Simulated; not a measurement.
**SnO2, pressure series**

Base system: SnO2 in the rutile structure (space group P4_2/mnm, No. 136; a = 4.769 Å, c = 3.212 Å).

Cell and atoms are relaxed at each pressure.

All numbers come from plane-wave PAW DFT at the PBEsol level (unnamed code 420 eV), spin-orbit coupling left out.

For the base:

| Property | Result |
|---|---|
| Band gap | 0.92 eV |

Q: The aim is a band gap between 0.79 eV and 0.84 eV. Which of these changes reaches it?
A. pressure −2 GPa
B. pressure 30 GPa
C. pressure 22.5 GPa
D. pressure 15 GPa

A: A, pressure −2 GPa. It gives 0.81 eV; pressure 15 GPa gives 1.65 eV; pressure 22.5 GPa gives 1.97 eV; pressure 30 GPa gives 2.27 eV. Changes not listed may reach it too

Load acts through the strain it causes; cell and atoms are relaxed under it. Stability against distortions was not tested. No other phases were tried under pressure.
